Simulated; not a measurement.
Start from YN in the rock salt structure (space group Fm-3m, No. 225; a = 4.906 Å). Axes: x, y, z lie along the cube axes.

Method: PBE (PAW, without spin-orbit coupling).

Base values:

* **Valley order**: X along ⟨100⟩ 0.21 eV
* **Valence-band top at Γ**: 0.00, 0.00, 0.00 eV

Perturbation: tensile biaxial strain of 0.50 % in the plane normal to [001], as in epitaxy on a mismatched substrate; the out-of-plane cell vector and the atoms relax.

**Question.** How does this affect the valley order?

**Answer.** The valley order (the lowest conduction-band minima on the path, energy above the VBM, named in the base's zone) changes from X along ⟨100⟩ 0.21 eV to X along [001] 0.19 eV; X along [100] 0.21 eV.

**Question.** Predict the new energy relative to the base.

**Answer.** The energy increases by 0.8 meV/atom.

**Question.** How does this affect the valence-band top at Γ?

**Answer.** The valence-band top at Γ (three highest levels, from the VBM) goes from 0.00, 0.00, 0.00 eV to 0.00, -0.03, -0.03 eV.

The levels and masses belong to the bands next to the band gap. No phonon test of stability was made.
